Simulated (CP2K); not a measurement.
**How far to go with the k-point mesh: GaN (R3m, 2 atoms in the cell)**

```yaml
crystal:
  lattice:
    - [3.18014, 0.00000, 0.00000]
    - [1.59007, 2.75408, 0.00000]
    - [1.59007, 0.91803, 2.59658]
  atoms:
    - { symbol: Ga, position: [0.00642, 0.00642, 0.00642] }
    - { symbol: N, position: [0.25000, 0.25000, 0.25000] }
```

Method of the run: PBE, GPW, DZVP-MOLOPT-SR-GTH basis, GTH-PBE potentials (GTH_POTENTIALS) (CP2K 2026.2).

Base settings: CUTOFF = 600 Ry; REL_CUTOFF = 60 Ry; SMEAR/METHOD = FERMI_DIRAC; ELECTRONIC_TEMPERATURE = 232.09 K; KPOINTS/SCHEME = MONKHORST-PACK 4 4 4; GAMMA_CENTERED = T; XC_FUNCTIONAL = PBE; Ga/BASIS_SET = DZVP-MOLOPT-SR-GTH; Ga/POTENTIAL = GTH-PBE-q13; N/BASIS_SET = DZVP-MOLOPT-SR-GTH.

Moved along: GAMMA_CENTERED.

The second cell is the first with its lattice scaled by 0.98.

Only quantities that move along the ladder and can be compared are tabulated.

The starting cell has typed, rounded lattice constants, without a prior relaxation at this level. Its lattice was rescaled by up to half a per cent. One atom was moved a little off its site on purpose. Values carry the incompleteness of an atom-centred basis. In the base run, with a pressure of about 9 GPa the cell is away from its equilibrium volume at this level.

| KPOINTS/SCHEME | free energy less the last step's (meV/atom) | energy of the compressed cell less the first (meV/atom) | pressure (GPa) | largest difference of a force vector from the last step's (eV/Å) | gap on the mesh (eV) |
|---|---|---|---|---|---|
| MONKHORST-PACK 2 2 2 | 877.38 | 81.74 | 12.57 | 0.020 | 1.441 |
| MONKHORST-PACK 3 3 3 | 151.77 | 67.35 | 9.31 | 0.003 | 1.624 |
| MONKHORST-PACK 4 4 4 | 32.74 | 65.41 | 8.91 | 0.001 | 1.675 |
| MONKHORST-PACK 5 5 5 | 8.26 | 65.33 | 8.91 | 0.000 | 1.689 |
| MONKHORST-PACK 6 6 6 | 2.36 | 65.46 | 8.94 | 0.000 | 1.694 |
| MONKHORST-PACK 7 7 7 | 0.75 | 65.55 | 8.97 | 0.000 | 1.695 |
| MONKHORST-PACK 8 8 8 | 0.26 | 65.59 | 8.98 | 0.000 | 1.696 |
| MONKHORST-PACK 9 9 9 | 0.10 | 65.62 | 8.98 | 0.000 | 1.696 |
| MONKHORST-PACK 10 10 10 | 0.04 | 65.63 | 8.99 | 0.000 | 1.696 |
| MONKHORST-PACK 11 11 11 | 0.01 | 65.63 | 8.99 | 0.000 | 1.696 |
| MONKHORST-PACK 12 12 12 | 0.00 | 65.64 | 8.99 | 0.000 | 1.696 |
| MONKHORST-PACK 13 13 13 | 0.00 | 65.64 | 8.99 | 0.000 | 1.696 |

Coarsest KPOINTS/SCHEME that holds the forces within 0.01 eV/Å of the last step, with all finer ones: MONKHORST-PACK 3 3 3; the step before is off by 0.020 eV/Å.

Coarsest KPOINTS/SCHEME that holds the free energy within 5 meV/atom of the last step, with all finer ones: MONKHORST-PACK 6 6 6; the step before is off by 8.3 meV/atom.

Coarsest KPOINTS/SCHEME that holds the pressure within 0.2 GPa of the last step, with all finer ones: MONKHORST-PACK 4 4 4; the step before is off by 0.32 GPa.

The energy difference between the two cells stays within 1 meV/atom of the last step's from MONKHORST-PACK 4 4 4 on, the total only from MONKHORST-PACK 7 7 7 on: much of the error is common to both cells and cancels.
